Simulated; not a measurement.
Consider LiTaO₃ (space group R3c, No. 161).

```
CELL_PARAMETERS angstrom
      2.59549     1.49851     4.63811
     -2.59549     1.49851     4.63811
      0.00000    -2.99701     4.63811
ATOMIC_POSITIONS crystal
  Li 0.70591 0.70591 0.70591
  Li 0.20591 0.20591 0.20591
  Ta 0.98792 0.98792 0.98792
  Ta 0.48792 0.48792 0.48792
  O  0.62570 0.86899 0.26119
  O  0.86899 0.26119 0.62570
  O  0.26119 0.62570 0.86899
  O  0.76119 0.36899 0.12570
  O  0.36899 0.12570 0.76119
  O  0.12570 0.76119 0.36899
```

Cartesian axes are those of the cell as printed.

Level of theory: DFT with PBE, PAW potentials and a 420 eV plane-wave cutoff, no spin-orbit coupling, earlier PAW set.

Perturbation: tensor shear ε_xz = +1.59 % (engineering shear γ = 0.0318), atoms relaxed at fixed cell.

Q: Predict the stress tensor and what it implies for the stiffness.

A: Stress of the strained cell less that of the base (GPa, compression positive):
```
   0.30    0.17   -2.62
   0.17    0.01   -0.18
  -2.62   -0.18    0.26
```

Then −Δσ/γ with γ = 2ε = 0.0318 gives secant stiffness values (nonlinear terms included at this strain): C55 ≈ 82 GPa.

No phonon test of stability was made.
